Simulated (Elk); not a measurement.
A self-consistent single point of LaFeSi (P4/nmm, 6 atoms in the cell) with Elk.

Level of theory: LDA (PW92), all-electron FP-LAPW, Elk's shipped species files, default APW+lo basis run with Elk 10.2.4.

The change in words: lattice scaled by 0.98. Reference geometry:
```
CELL_PARAMETERS angstrom
      4.07667     0.00000     0.00000
      0.00000     4.07667     0.00000
      0.00000     0.00000     7.19373
ATOMIC_POSITIONS crystal
  La 0.50000 0.00000 0.68813
  La 0.00000 0.50000 0.31187
  Fe 0.00000 0.00000 0.00000
  Fe 0.50000 0.50000 0.00000
  Si 0.50000 0.00000 0.16567
  Si 0.00000 0.50000 0.83433
```
Moments meant for the start (each program seeds them in its own way; μB, in the order of the atoms La La Fe Fe Si Si): 0.0 0.0 4.0 4.0 0.0 0.0.

Reference input (self-consistent single point, DFT, LDA (PW92), all-electron FP-LAPW, Elk's shipped species files, default APW+lo basis): xctype = 3; spinpol = true; rgkmax = 7; stype = 0; swidth = 0.00999582 Ha; ngridk = 5 5 3; reducebf = 0.7; rmtscf = 0.91; nempty = 12 per atom. This run's input differs from it in these lines:

```diff
@@ -28,3 +28,3 @@
 scale
-  7.703784131
+  7.549709091
 
@@ -33,3 +33,3 @@
     0.0000000000    1.0000000000    0.0000000000
-    0.0000000000    0.0000000000    1.7646116300
+    0.0000000000    0.0000000000    1.7646113998
```

Output (repeated stretches shortened):

```
│ Self-consistent loop started │
│ Loop number : 1 │
 total energy                :     -20147.9909039
 total moment                :    2.785973247
│ Loop number : 2 │
 total energy                :     -20143.7330806
 total moment                :    2.927945844
RMS change in Kohn-Sham potential (target) :   0.4169645573     (  0.1000000000E-05)
Absolute change in total energy (target)   :    4.257823317     (  0.1000000000E-03)
│ Loop number : 3 │
 total energy                :     -20140.1036402
 total moment                :    2.900697774
RMS change in Kohn-Sham potential (target) :   0.3664265495     (  0.1000000000E-05)
   [... lines left out ...]
│ Loop number : 198 │
 total energy                :     -20075.1495796
 total moment                :  -0.4494370894
RMS change in Kohn-Sham potential (target) :   0.1549740559     (  0.1000000000E-05)
Absolute change in total energy (target)   :    44.01057471     (  0.1000000000E-03)
│ Loop number : 199 │
 total energy                :     -20107.5084471
 total moment                :  -0.1542460080
RMS change in Kohn-Sham potential (target) :   0.3174060080E-01 (  0.1000000000E-05)
Absolute change in total energy (target)   :    21.35622377     (  0.1000000000E-03)
│ Loop number : 200 │
Reached self-consistent loops maximum

Energies :
 Fermi                       :     0.369879544288
 xc effective B-field        :    -0.406690555968E-05
 external B-field            :      0.00000000000
 total energy                :     -20102.5032324
 (external B-field energy excluded from total)

Density of states at Fermi energy :    156.0378808
 (states/Hartree/unit cell)

   [... lines left out ...]
Estimated indirect band gap :   0.2606446282E-03
Estimated direct band gap   :   0.2606446282E-03
   [... lines left out ...]
   atom    1                 :    11.86522325     (  0.3821377931E-02)
   atom    2                 :    11.86522325     (  0.3821377931E-02)
 total in muffin-tins        :    181.4247199
 total calculated charge     :    193.9912679
 total charge                :    194.0000000
 error                       :   0.8732126784E-02

Moments :
 interstitial                :  -0.4868028432E-02
 muffin-tins
  species :    1 (La)
   atom    1                 :  -0.1021955217E-02
   atom    2                 :  -0.1021955217E-02
  species :    2 (Fe)
   atom    1                 :  -0.8282268269E-02
   atom    2                 :  -0.8282268269E-02
  species :    3 (Si)
   atom    1                 :   0.5121131736E-03
   atom    2                 :   0.5121131736E-03
 total in muffin-tins        :  -0.1758422062E-01
 total moment                :  -0.2245224906E-01

│ Self-consistent loop stopped │
```

The run ended unconverged after 200 iterations. 

The starting cell comes from a database of computed structures (which also holds hypothetical and non-ambient phases and stackings), without a prior relaxation at this level. Its lattice was rescaled by a random factor within 2.5 % of one. For this run, on top of that: lattice scaled by 0.98. Values depend on the basis (sphere radii, cutoffs, local orbitals), which need not be converged.

Cost on one core of a shared machine: roughly 10 min.
